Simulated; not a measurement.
Cell and atoms of liquid or glassy (it is in mid-quench) C$_{52}$Si$_{6}$B$_{6}$: The frame is taken from the quench, at a set temperature of 2610 K (mean kinetic temperature of the ramp that ends there 3043 K), run with the CHGNet potential and a short-range wall. The volume is set by the preparation, not predicted. It is a model cell: composition and starting density were chosen by hand, and all elements were melted together. Levels lie close to the Fermi energy in this frame, and no moments were tried. The stretch lasted under a few ps.

```xyz
64
Lattice="8.6516 0.0000 0.0000 0.0000 8.6516 0.0000 0.0000 0.0000 8.6516" Properties=species:S:1:pos:R:3 pbc="T T T"
C      4.9519     7.9868     5.0695
C      8.3763     0.1367     6.3969
C      7.6807     3.0043     2.6446
C      3.8489     6.6558     2.4832
C      5.2958     2.9787     8.2299
C      0.6447     3.2730     2.5122
C      1.0421     1.9876     7.1725
C      4.9369     3.2506     3.5941
C      8.0238     6.8712     7.7925
C      4.0810     0.3028     5.3444
C      3.3681     6.6745     8.4971
C      6.0502     3.6145     4.2544
C      5.7992     6.2083     0.4013
C      6.3678     6.4470     4.7536
C      2.8432     0.2557     0.5258
C      7.0879     3.9382     7.1386
C      3.6324     3.2210     4.3340
C      6.9292     6.6190     0.0321
C      7.5754     8.6036     5.3332
C      2.6467     2.0195     4.4086
C      8.3367     6.1448     6.7651
C      3.5533     1.1877     6.4260
C      8.2331     0.7723     4.1310
C      1.6100     8.2964     7.6897
C      8.4641     2.2153     4.6430
C      3.4424     8.6172     2.9916
C      0.2241     3.8247     0.1416
C      7.5265     3.2824     4.2132
C      5.3339     5.5056     5.4172
C      7.7084     3.5145     8.2011
C      3.2753     0.5788     4.2066
C      4.9145     4.9341     6.6797
C      5.2181     2.3573     2.4953
C      0.0782     1.5803     6.1021
C      6.5705     2.9117     1.9869
C      2.4172     4.3951     4.5345
C      3.4880     0.6411     1.7600
C      2.3010     1.0606     7.3458
C      0.4569     4.3909     1.4457
C      2.2881     5.3680     5.4632
C      2.3903     7.7604     8.5189
C      6.3591     7.6810     4.9786
C      4.3551     1.9710     0.1375
C      3.8875     6.8269     4.8701
C      0.4183     7.9422     7.2802
C      1.1057     7.1339     3.4622
C      6.5838     2.8071     0.4640
C      4.2264     1.7538     1.6115
C      2.4025     4.3016     7.6006
C      3.1812     1.4270     8.4423
C      7.7076     4.8057     6.2395
C      5.6432     3.9777     7.1642
Si     4.0735     2.8002     6.3444
Si     1.2506     3.1671     4.2946
Si     6.2254     6.3091     2.1342
Si     1.5439     6.9237     5.6052
Si     0.4762     5.9092     2.2438
Si     0.3035     8.4235     2.7400
B      3.6582     5.4274     7.4126
B      0.9538     5.0164     6.4006
B      4.6170     7.1097     0.8949
B      2.8521     7.2329     3.3681
B      7.2400     4.7282     4.6534
B      1.1201     3.2301     7.7946
```

Level of theory: PBE, scalar-relativistic without spin-orbit coupling (plane waves to 420 eV, PAW). Sampling: one k-point at (1/4, 1/4, 1/4); Fermi-Dirac width 0.1 eV; no spin polarisation. One k-point is coarse where levels lie close to the Fermi energy, as here: forces can move by some tenths of an eV/Å on a denser mesh.

### Question
What static pressure (without the ions' kinetic part) does the frame have on this sampling and cutoff?

### Answer
6.91 GPa

### Question
What forces act on the atoms?

### Answer

```
atom     Fx      Fy     Fz
----  -----  ------  -----
C1     0.50   -3.76   1.06
C2     0.10    3.85  -1.55
C3     5.80    1.29   4.38
C4     3.73    0.31  -2.92
C5     1.79   -1.62   3.96
C6    -4.13    1.79  -2.14
C7    -0.51   -3.55  -5.57
C8    -1.81   -3.21   0.09
C9    -0.33    2.40   3.86
C10   -3.69    2.85   0.79
C11    0.71    1.26  -0.34
C12    2.52    1.95   3.58
C13   -1.16    0.86   0.15
C14    1.33  -12.74  -0.41
C15    3.58    2.40   5.02
C16   -1.37    1.63  -2.98
C17   -1.39    0.78   1.37
C18    5.13    1.30  -3.77
C19   -2.28   -1.07  -5.81
C20    3.94   -1.27  -0.61
C21    1.86   -7.13  -5.25
C22   -1.93   -3.32  -1.06
C23   -1.51   -0.48   1.64
C24   -1.11    4.13  -5.49
C25   -2.06   -3.76   4.85
C26   -0.81    0.68  -1.12
C27    0.86    1.07   1.62
C28   -3.30   -0.94  -4.97
C29   -0.93    2.18  -1.79
C30   -5.22   -3.15   6.53
C31   -0.14    3.69   0.95
C32   -2.34    5.94  -4.00
C33   -0.13    2.43  -0.45
C34    3.00    0.02   3.95
C35   -4.56   -4.04  -7.43
C36    3.90    0.42   0.29
C37   -2.50   -3.85   2.09
C38   -2.00    1.50  -3.30
C39    1.62   -3.87   0.07
C40   -0.06   -2.75   1.54
C41    7.02   -5.74   5.85
C42    0.18    7.65   2.74
C43    1.34    4.55   1.84
C44    2.72    1.72  -1.42
C45   -6.64    0.41   1.27
C46    3.99   -3.67   3.02
C47   -0.23    3.26  -1.70
C48    5.57    3.03  -0.60
C49    0.50   -0.89  -1.86
C50   -3.54   -4.07  -2.15
C51    3.62    2.61  -2.31
C52    3.35   -7.52   3.65
Si53  -0.55    4.72  -1.95
Si54  -0.13   -2.01  -3.16
Si55   0.54    0.21   3.43
Si56  -1.25    1.97  -1.45
Si57  -1.44    2.08   0.32
Si58  -2.72    3.67  -1.71
B59   -4.17    0.09   1.68
B60   -1.26   -0.19   1.88
B61   -4.33   -3.64   0.20
B62   -1.43   -1.52   1.46
B63   -1.19    3.00   3.12
B64    4.94    6.05   1.04
```
(forces in eV/Å)
